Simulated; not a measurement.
Start from MoSi2 (space group I4/mmm, No. 139; a = 3.217 Å, c = 7.875 Å; relaxed with 0.1 eV smearing). Axes: x, y, z lie along a, b, c of the conventional cell.

Structures relaxed with PBE (plane waves to 420 eV, PAW, no spin-orbit coupling), earlier PAW set.

Base:

Simulated powder pattern, Co Kα, λ = 1.79026 Å (kinematic, ideal powder, no thermal factors, no anomalous dispersion; the 8 strongest lines at most, above 2 %, up to 2θ = 90°):

```csv
2θ (°),I/Imax (%),hkl
26.28,33,(002)
34.99,61,(101)
46.35,71,(110)
52.23,100,(103)
54.06,19,(112)
67.63,23,(200)
73.91,7.5,(202)
78.47,12,(211)
```

After one change:

Simulated powder pattern, Co Kα, λ = 1.79026 Å (kinematic, ideal powder, no thermal factors, no anomalous dispersion; the 8 strongest lines at most, above 2 %, up to 2θ = 90°):

| 2θ (°) | I/Imax (%) |
|---|---|
| 26.28 | 43 |
| 33.39 | 44 |
| 34.99 | 39 |
| 45.09 | 100 |
| 51.08 | 69 |
| 52.23 | 65 |
| 86.80 | 32 |
| 89.50 | 30 |

Problem. What was done to the base?
A) uniaxial strain ε_xx = +1.91 %
B) biaxial strain +3.64 %, plane normal [001], relaxed out of plane
C) uniaxial strain ε_xx = +0.47 %
D) uniaxial strain ε_xx = +5.48 %

Solution. D, uniaxial strain ε_xx = +5.48 %. Its volume per atom is 14.33 Å³ against 13.58 Å³, and its space group is Immm (No. 71).

Whether these cells are dynamically stable was not tested. The final runs are not spin-polarised.

The program is a code for electronic structure.
